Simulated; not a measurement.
Starting geometry of a relaxation of a model of amorphous In24O38Ti, as a machine-learned potential (CHGNet) left it. It is a model cell: composition and starting density were chosen by hand, and all elements were melted together.

```
In24TiO38
1.0
    9.61750     0.00000     0.00000
    0.00000     9.61750     0.00000
    0.00000     0.00000     9.61750
In O Ti
24 38 1
Direct
  0.11293   0.52734   0.85348
  0.03455   0.46138   0.20192
  0.45436   0.86091   0.57808
  0.72443   0.60003   0.05303
  0.46613   0.04660   0.22354
  0.52980   0.50849   0.73095
  0.99684   0.34280   0.52193
  0.38886   0.38947   0.00613
  0.11618   0.87077   0.74181
  0.74744   0.83607   0.33216
  0.34129   0.33158   0.38864
  0.12224   0.15035   0.02836
  0.08195   0.06202   0.36307
  0.81306   0.31475   0.82383
  0.67459   0.49889   0.40414
  0.77716   0.21057   0.21001
  0.10213   0.69441   0.45592
  0.66405   0.14288   0.52462
  0.78557   0.97789   0.95367
  0.82262   0.69717   0.68479
  0.53507   0.11353   0.85196
  0.37829   0.67596   0.25666
  0.03355   0.78171   0.06978
  0.25636   0.21313   0.72655
  0.49653   0.61466   0.95266
  0.57904   0.33544   0.87449
  0.04880   0.65670   0.67453
  0.01608   0.35676   0.74352
  0.49110   0.43945   0.51829
  0.82678   0.04214   0.37696
  0.98168   0.26006   0.30076
  0.07881   0.90635   0.51707
  0.80525   0.81079   0.11254
  0.11440   0.07519   0.81828
  0.06613   0.98199   0.15417
  0.57363   0.89447   0.88937
  0.13465   0.67416   0.23416
  0.77780   0.34795   0.54528
  0.13480   0.47273   0.41191
  0.73960   0.11685   0.74378
  0.78273   0.43990   0.20704
  0.19907   0.72710   0.93066
  0.18546   0.21473   0.52054
  0.55917   0.93922   0.40233
  0.60390   0.69882   0.63744
  0.39420   0.85487   0.11932
  0.31323   0.43059   0.78790
  0.39141   0.45993   0.21162
  0.63070   0.09057   0.08106
  0.88387   0.18227   0.00381
  0.90999   0.84110   0.83915
  0.84750   0.67329   0.45448
  0.75414   0.53668   0.82614
  0.32514   0.73261   0.45646
  0.27906   0.15345   0.25911
  0.57792   0.22410   0.33557
  0.33838   0.85357   0.75852
  0.95503   0.57388   0.02116
  0.34630   0.17318   0.94951
  0.45730   0.10201   0.63857
  0.15620   0.37223   0.03528
  0.60925   0.66336   0.26368
  0.41422   0.79164   0.93384
```

These are PBE, scalar-relativistic without spin-orbit coupling (plane waves to 420 eV, PAW) values and carry that method's errors. Sampling: the zone centre alone; Fermi-Dirac width 0.02 eV; no spin polarisation. The cell may change its shape at fixed volume.

Cut-offs for bonds: In-In 3.12 Å, In-O 2.68 Å, In-Ti 3.12 Å, O-O 1.58 Å, O-Ti 2.49 Å, Ti-Ti 3.12 Å. Two cations that share two anions don't count as bonded, nor two that share one unless they lie closer than In-In 3.04 Å, In-Ti 3.04 Å, Ti-Ti 3.04 Å.

Problem. What does the relaxation do?

Solution. The energy falls by 7 meV/atom in 14 steps, and the largest force component goes from 0.29 to 0.028 eV/Å. The run converged. Stress components of up to 1.7 GPa stay. Mean coordination at one set of cut-offs (metal atoms count anions alone where O, N, F or Cl are present): In 5.58 to 5.50, O 3.66 to 3.61, Ti 5.00 to 5.00.

Problem. How do the atoms move (Å, apart from the cell's own change and a common shift)?

Solution. 
```json
[
 {"atom": "O39", "dx": "-0.46", "dy": "0.21", "dz": "-0.02"},
 {"atom": "In11", "dx": "0.30", "dy": "-0.24", "dz": "0.01"},
 {"atom": "O60", "dx": "-0.04", "dy": "0.31", "dz": "0.04"},
 {"atom": "In3", "dx": "0.02", "dy": "-0.29", "dz": "0.06"},
 {"atom": "O34", "dx": "-0.09", "dy": "0.13", "dz": "-0.21"},
 {"atom": "O55", "dx": "0.11", "dy": "-0.18", "dz": "0.10"},
 {"atom": "In12", "dx": "-0.13", "dy": "0.09", "dz": "-0.17"},
 {"atom": "O42", "dx": "0.16", "dy": "-0.13", "dz": "0.09"},
 {"atom": "In9", "dx": "-0.02", "dy": "0.16", "dz": "-0.13"},
 {"atom": "O43", "dx": "0.02", "dy": "0.19", "dz": "-0.07"},
 {"atom": "O44", "dx": "0.04", "dy": "-0.02", "dz": "0.20"},
 {"atom": "O35", "dx": "-0.04", "dy": "0.05", "dz": "-0.19"},
 {"atom": "O54", "dx": "-0.01", "dy": "-0.19", "dz": "0.04"},
 {"atom": "O32", "dx": "0.10", "dy": "0.05", "dz": "-0.14"},
 {"atom": "In5", "dx": "0.05", "dy": "-0.15", "dz": "0.08"},
 {"atom": "O27", "dx": "0.04", "dy": "0.14", "dz": "0.05"},
 {"atom": "O46", "dx": "0.10", "dy": "-0.10", "dz": "0.06"},
 {"atom": "O26", "dx": "-0.01", "dy": "-0.05", "dz": "0.12"},
 {"atom": "In22", "dx": "-0.01", "dy": "-0.13", "dz": "-0.01"},
 {"atom": "O52", "dx": "-0.06", "dy": "0.10", "dz": "0.06"},
 {"atom": "In24", "dx": "0.05", "dy": "0.10", "dz": "-0.06"},
 {"atom": "O57", "dx": "-0.04", "dy": "0.12", "dz": "0.00"},
 {"atom": "O48", "dx": "-0.06", "dy": "-0.09", "dz": "0.06"},
 {"atom": "In13", "dx": "0.01", "dy": "0.03", "dz": "-0.12"},
 {"atom": "O31", "dx": "0.06", "dy": "-0.05", "dz": "-0.09"},
 {"atom": "O37", "dx": "0.08", "dy": "0.08", "dz": "-0.05"},
 {"atom": "In15", "dx": "0.11", "dy": "0.04", "dz": "0.02"},
 {"atom": "O45", "dx": "0.02", "dy": "-0.07", "dz": "0.08"},
 {"atom": "O59", "dx": "-0.10", "dy": "0.03", "dz": "0.01"},
 {"atom": "In20", "dx": "0.03", "dy": "-0.02", "dz": "0.09"},
 {"atom": "In21", "dx": "-0.08", "dy": "-0.02", "dz": "0.04"},
 {"atom": "In6", "dx": "0.03", "dy": "-0.08", "dz": "0.04"},
 {"atom": "O56", "dx": "0.00", "dy": "-0.09", "dz": "0.02"},
 {"atom": "O29", "dx": "0.08", "dy": "0.04", "dz": "-0.01"},
 {"atom": "In17", "dx": "-0.05", "dy": "0.06", "dz": "-0.03"},
 {"atom": "Ti63", "dx": "-0.01", "dy": "-0.07", "dz": "0.05"},
 {"atom": "In18", "dx": "-0.02", "dy": "-0.06", "dz": "0.05"},
 {"atom": "O51", "dx": "0.03", "dy": "0.07", "dz": "0.00"},
 {"atom": "O58", "dx": "0.01", "dy": "0.07", "dz": "-0.03"},
 {"atom": "O50", "dx": "-0.03", "dy": "0.05", "dz": "-0.05"},
 {"atom": "O38", "dx": "-0.01", "dy": "-0.07", "dz": "0.02"},
 {"atom": "In23", "dx": "0.06", "dy": "0.02", "dz": "-0.03"},
 {"atom": "O40", "dx": "-0.05", "dy": "-0.04", "dz": "0.03"},
 {"atom": "In8", "dx": "-0.04", "dy": "-0.05", "dz": "0.03"},
 {"atom": "O61", "dx": "-0.05", "dy": "0.04", "dz": "-0.04"},
 {"atom": "In2", "dx": "-0.02", "dy": "0.05", "dz": "-0.05"},
 {"atom": "O36", "dx": "-0.04", "dy": "0.03", "dz": "-0.04"},
 {"atom": "O28", "dx": "-0.03", "dy": "0.06", "dz": "0.01"},
 {"atom": "O25", "dx": "0.03", "dy": "0.02", "dz": "0.06"},
 {"atom": "O49", "dx": "0.00", "dy": "-0.05", "dz": "0.03"},
 {"atom": "In14", "dx": "-0.05", "dy": "-0.02", "dz": "-0.03"},
 {"atom": "O53", "dx": "-0.02", "dy": "-0.05", "dz": "-0.01"},
 {"atom": "In1", "dx": "0.02", "dy": "0.03", "dz": "-0.04"},
 {"atom": "O47", "dx": "0.03", "dy": "0.04", "dz": "0.02"},
 {"atom": "In7", "dx": "-0.01", "dy": "-0.04", "dz": "-0.01"},
 {"atom": "O62", "dx": "0.00", "dy": "-0.04", "dz": "0.01"},
 {"atom": "In19", "dx": "-0.03", "dy": "-0.02", "dz": "-0.01"},
 {"atom": "O33", "dx": "0.03", "dy": "-0.01", "dz": "0.01"},
 {"atom": "In4", "dx": "0.00", "dy": "0.00", "dz": "0.03"},
 {"atom": "O30", "dx": "0.00", "dy": "-0.01", "dz": "-0.03"},
 {"atom": "O41", "dx": "0.00", "dy": "-0.02", "dz": "0.02"},
 {"atom": "In10", "dx": "-0.01", "dy": "0.01", "dz": "0.01"},
 {"atom": "In16", "dx": "0.01", "dy": "0.00", "dz": "0.00"}
]
```
